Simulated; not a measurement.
GaAs (F-43m), HSE06 with spin-orbit coupling, rigid bands: N_v = 1.22e19 cm⁻³ at 300 K and a hole conductivity mass of 0.388 mₑ.

### Question
For 1e16 holes per cm³ at 300 K, place the Fermi level, estimate the Seebeck coefficient of a parabolic band with constant τ, and give mobility and conductivity for τ = 50 fs.

### Answer
The level lies k_BT ln(N_v/p) = 0.184 eV above the valence-band maximum. S ≈ +(k_B/e)[ln(N_v/p) + 5/2] = 828 μV/K, against 826 μV/K from the full bands (mean over directions). μ = eτ/m = 227 cm²/(V·s) and σ = peμ = 0.363 S/cm. τ is assumed, not computed.

Band transport and this doping are assumed; polarons and phonon drag are left out. Geometry: cell and atoms relaxed with PBEsol.
